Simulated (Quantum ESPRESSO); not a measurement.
Worked example: self-consistent single point of Cs (Im-3m, 1 atom in the cell) in Quantum ESPRESSO

Level of theory: PBE, PSlibrary ultrasoft (PBE) pseudopotentials (plane waves; Quantum ESPRESSO).

Input as run:

```fortran
&CONTROL
 calculation = 'scf',
 prefix = 'Cs',
 outdir = './tmp/',
 pseudo_dir = './',
 tprnfor = .true.,
 tstress = .true.,
/
&SYSTEM
 ibrav = 0,
 nat = 1,
 ntyp = 1,
 ecutwfc = 40,
 ecutrho = 280,
 occupations = 'smearing',
 smearing = 'methfessel-paxton',
 degauss = 0.0099958,
/
&ELECTRONS
 conv_thr = 1.0d-10,
/
ATOMIC_SPECIES
Cs   132.9055  Cs.pbe-spn-rrkjus_psl.1.0.0.UPF
ATOMIC_POSITIONS {angstrom}
Cs    0.000000000    0.000000000    0.000000000
K_POINTS {automatic}
10 10 10  0 0 0
CELL_PARAMETERS {bohr}
  -5.805527783     5.805527783     5.805527783
   5.805527783    -5.805527783     5.805527783
   5.805527783     5.805527783    -5.805527783
```

Log, with long lists cut:

```
     file Cs.pbe-spn-rrkjus_psl.1.0.0.UPF: wavefunction(s)  5S 6S renormalized
     Message from routine setup:
     using ibrav=0 with symmetry is DISCOURAGED, use correct ibrav instead
     G-vector sticks info
     --------------------
     sticks:   dense  smooth     PW     G-vecs:    dense   smooth      PW
     Sum        2121    1219    399                62015    26851    5089

     bravais-lattice index     =            0
     lattice parameter (alat)  =      10.0555  a.u.
     unit-cell volume          =     782.6816 (a.u.)^3
     number of atoms/cell      =            1
     number of atomic types    =            1
     number of electrons       =         9.00
     number of Kohn-Sham states=            9
     kinetic-energy cutoff     =      40.0000  Ry
     charge density cutoff     =     280.0000  Ry
     scf convergence threshold =      1.0E-10
     mixing beta               =       0.7000
     number of iterations used =            8  plain     mixing
     Exchange-correlation= PBE
                           (   1   4   3   4   0   0   0)

     crystal axes: (cart. coord. in units of alat)
               a(1) = (  -0.577350   0.577350   0.577350 )
               a(2) = (   0.577350  -0.577350   0.577350 )
               a(3) = (   0.577350   0.577350  -0.577350 )

     reciprocal axes: (cart. coord. in units 2 pi/alat)
               b(1) = (  0.000000  0.866025  0.866025 )
               b(2) = (  0.866025  0.000000  0.866025 )
               b(3) = (  0.866025  0.866025  0.000000 )

     ./Cs.pbe-spn-rrkjus_psl.1.0.0.UPF
     Pseudo is Ultrasoft + core correction, Zval =  9.0
     Using radial grid of 1251 points,  9 beta functions with:
     Q(r) pseudized with 0 coefficients

     atomic species   valence    mass     pseudopotential
     Cs                9.00   132.90550     Cs( 1.00)

     48 Sym. Ops., with inversion, found

   Cartesian axes

     site n.     atom                  positions (alat units)
         1        Cs     tau(   1) = (   0.0000000   0.0000000   0.0000000  )

     number of k points=    47  Methfessel-Paxton smearing, width (Ry)=  0.0100
                       cart. coord. in units 2pi/alat
        k(    1) = (   0.0000000   0.0000000   0.0000000), wk =   0.0020000
        k(    2) = (   0.0866025   0.0866025   0.0000000), wk =   0.0240000
        k(    3) = (   0.1732051   0.1732051   0.0000000), wk =   0.0240000
   [... 44 lines left out ...]

     Dense  grid:    62015 G-vectors     FFT dimensions: (  54,  54,  54)

     Smooth grid:    26851 G-vectors     FFT dimensions: (  45,  45,  45)

     Initial potential from superposition of free atoms

     starting charge       8.9604, renormalised to       9.0000

     Self-consistent Calculation

     iteration #  1     ecut=    40.00 Ry     beta= 0.70
     Davidson diagonalization with overlap
     ethr =  1.00E-02,  avg # of iterations = 10.2

     Threshold (ethr) on eigenvalues was too large:
     Diagonalizing with lowered threshold

     Davidson diagonalization with overlap
     c_bands:  1 eigenvalues not converged
     c_bands:  1 eigenvalues not converged
     c_bands:  3 eigenvalues not converged
     c_bands:  2 eigenvalues not converged
     c_bands:  1 eigenvalues not converged
     c_bands:  1 eigenvalues not converged
   [... 12 lines left out ...]
     c_bands:  1 eigenvalues not converged
     c_bands:  2 eigenvalues not converged
     c_bands:  1 eigenvalues not converged
     c_bands:  1 eigenvalues not converged
     c_bands:  5 eigenvalues not converged
     ethr =  1.49E-05,  avg # of iterations = 18.0

     total energy              =     -54.08430704 Ry
     estimated scf accuracy    <       0.00139365 Ry

     iteration #  2     ecut=    40.00 Ry     beta= 0.70
     Davidson diagonalization with overlap
     c_bands:  2 eigenvalues not converged
     c_bands:  1 eigenvalues not converged
     ethr =  1.55E-05,  avg # of iterations =  4.6

     total energy              =     -54.08460431 Ry
     estimated scf accuracy    <       0.00005704 Ry

     iteration #  3     ecut=    40.00 Ry     beta= 0.70
     Davidson diagonalization with overlap
     c_bands:  1 eigenvalues not converged
     c_bands:  1 eigenvalues not converged
     c_bands:  2 eigenvalues not converged
     c_bands:  1 eigenvalues not converged
     c_bands:  1 eigenvalues not converged
     c_bands:  1 eigenvalues not converged
     c_bands:  1 eigenvalues not converged
     c_bands:  1 eigenvalues not converged
     c_bands:  1 eigenvalues not converged
     ethr =  6.34E-07,  avg # of iterations = 10.4

     total energy              =     -54.08462026 Ry
     estimated scf accuracy    <       0.00000625 Ry

   [... 3 blocks of this kind left out ...]

     iteration #  7     ecut=    40.00 Ry     beta= 0.70
     Davidson diagonalization with overlap
     ethr =  2.95E-12,  avg # of iterations =  5.6

     total energy              =     -54.08462215 Ry
     estimated scf accuracy    <          2.7E-10 Ry

     iteration #  8     ecut=    40.00 Ry     beta= 0.70
     Davidson diagonalization with overlap
     ethr =  2.95E-12,  avg # of iterations =  2.0

     End of self-consistent calculation

          k = 0.0000 0.0000 0.0000 (  3367 PWs)   bands (ev):

   -21.6636  -8.4062  -8.4062  -8.4062   0.5337   4.6912   4.6912   4.6914
     5.5436

          k = 0.0866 0.0866 0.0000 (  3347 PWs)   bands (ev):

   -21.6630  -8.4194  -8.4105  -8.4062   0.6430   4.5718   4.5805   4.7992
     5.3744

   [... 45 blocks of this kind left out ...]

     the Fermi energy is     2.2089 ev

!    total energy              =     -54.08462215 Ry
     estimated scf accuracy    <          7.2E-12 Ry
     smearing contrib. (-TS)   =      -0.00024172 Ry
     internal energy E=F+TS    =     -54.08438043 Ry

     The total energy is F=E-TS. E is the sum of the following terms:
     one-electron contribution =     -17.74453893 Ry
     hartree contribution      =      10.09411672 Ry
     xc contribution           =     -21.04626562 Ry
     ewald contribution        =     -25.38769259 Ry

     convergence has been achieved in   8 iterations

     Forces acting on atoms (cartesian axes, Ry/au):

     atom    1 type  1   force =     0.00000000    0.00000000    0.00000000

     Total force =     0.000000     Total SCF correction =     0.000000

          total   stress  (Ry/bohr**3)                   (kbar)     P=        0.13
   0.00000087   0.00000000   0.00000000            0.13        0.00        0.00
   0.00000000   0.00000087  -0.00000000            0.00        0.13       -0.00
  -0.00000000   0.00000000   0.00000087           -0.00        0.00        0.13

   JOB DONE.
```

The run converged in 8 iterations.

The starting cell comes from a database of computed structures (which also holds hypothetical and non-ambient phases and stackings), without a prior relaxation at this level. Its lattice was rescaled by a random factor within 2.5 % of one.

Cost on one core of a shared machine: roughly 60 s.
